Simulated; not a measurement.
Starting geometry of a relaxation of a model of amorphous In₂₄O₃₉Y₂, as a machine-learned potential (CHGNet) left it. It is a model cell: composition and starting density were chosen by hand, and all elements were melted together.

```
CELL_PARAMETERS angstrom
      9.74255     0.00000     0.00000
      0.00000     9.74255     0.00000
      0.00000     0.00000     9.74255
ATOMIC_POSITIONS crystal
  In 0.98042 0.24145 0.45195
  In 0.64180 0.23029 0.51726
  In 0.90051 0.05924 0.09258
  In 0.24144 0.60596 0.49147
  In 0.49853 0.88540 0.59993
  In 0.46755 0.22751 0.79214
  In 0.73985 0.90629 0.36087
  In 0.02587 0.35370 0.09748
  In 0.59384 0.92164 0.97357
  In 0.13428 0.09456 0.74661
  In 0.58522 0.50312 0.39958
  In 0.04108 0.72457 0.16596
  In 0.26412 0.11272 0.04637
  In 0.61868 0.24559 0.12644
  In 0.82146 0.02851 0.68743
  In 0.11266 0.43120 0.72386
  In 0.88833 0.73819 0.79881
  In 0.36616 0.50249 0.12143
  In 0.53676 0.57018 0.79843
  In 0.72199 0.61675 0.12091
  In 0.90197 0.56277 0.45095
  In 0.08941 0.90669 0.45595
  In 0.35807 0.11453 0.39903
  In 0.39522 0.80986 0.26324
  O  0.24975 0.32301 0.12573
  O  0.73423 0.60900 0.90155
  O  0.45890 0.10663 0.59843
  O  0.55189 0.44746 0.60705
  O  0.27802 0.98124 0.86306
  O  0.58005 0.37663 0.89735
  O  0.16132 0.10520 0.50162
  O  0.71568 0.85460 0.59527
  O  0.94825 0.90354 0.26311
  O  0.80913 0.09117 0.47007
  O  0.49274 0.79584 0.80003
  O  0.09573 0.43081 0.49403
  O  0.27974 0.99983 0.23270
  O  0.72658 0.67239 0.35109
  O  0.30225 0.82530 0.48681
  O  0.89710 0.56161 0.67136
  O  0.55364 0.76359 0.11203
  O  0.96439 0.22846 0.68413
  O  0.00735 0.44528 0.90768
  O  0.01210 0.90950 0.67054
  O  0.25356 0.70896 0.12716
  O  0.69845 0.02735 0.16087
  O  0.36328 0.56113 0.91966
  O  0.06457 0.69961 0.39584
  O  0.03388 0.76285 0.95385
  O  0.81163 0.27009 0.03176
  O  0.58077 0.46096 0.17583
  O  0.79451 0.93448 0.89026
  O  0.52591 0.93773 0.38301
  O  0.06152 0.12723 0.96944
  O  0.78132 0.38188 0.42886
  O  0.51569 0.25227 0.33715
  O  0.92324 0.54367 0.18768
  O  0.26031 0.27410 0.76601
  O  0.48601 0.11840 0.99416
  O  0.39067 0.58276 0.33823
  O  0.20958 0.62503 0.69807
  O  0.68612 0.19326 0.72788
  O  0.99772 0.20133 0.24375
  Y  0.25068 0.75393 0.88217
  Y  0.80376 0.37526 0.82500
```

Calculation: PBE, scalar-relativistic without spin-orbit coupling (plane waves to 420 eV, PAW). Sampling: the zone centre alone; Fermi-Dirac width 0.02 eV; no spin polarisation. The cell may change its volume and shape.

Cut-offs for bonds: In-In 3.12 Å, In-O 2.72 Å, In-Y 3.43 Å, O-O 1.58 Å, O-Y 2.82 Å, Y-Y 3.74 Å. Two cations that share two anions don't count as bonded, nor two that share one unless they lie closer than In-In 3.04 Å, In-Y 3.34 Å, Y-Y 3.64 Å.

**Question.** What does the relaxation do?

**Answer.** The energy falls by 23 meV/atom in 32 steps, and the largest force component goes from 0.44 to 0.027 eV/Å. The run converged. The volume changes by -0.2 %, to 923.1 Å³ (the energy change holds a step of up to some meV/atom where a fresh plane-wave basis is taken at the new cell). Stress components of up to 0.0 GPa stay. Mean coordination at one set of cut-offs (metal atoms count anions alone where O, N, F or Cl are present): In 5.50 to 5.46, O 3.72 to 3.69, Y 6.50 to 6.50.

**Question.** Which 6 atoms move most, and how (Å, apart from the cell's own change and a common shift)?

**Answer.** 
| atom | dx | dy | dz |
|---|---|---|---|
| O28 | -0.65 | 1.83 | -0.30 |
| O30 | 0.00 | 0.20 | -1.72 |
| O50 | -0.24 | 0.37 | -0.08 |
| O55 | -0.33 | 0.12 | 0.12 |
| In14 | 0.19 | -0.07 | 0.31 |
| O63 | -0.33 | 0.04 | 0.01 |
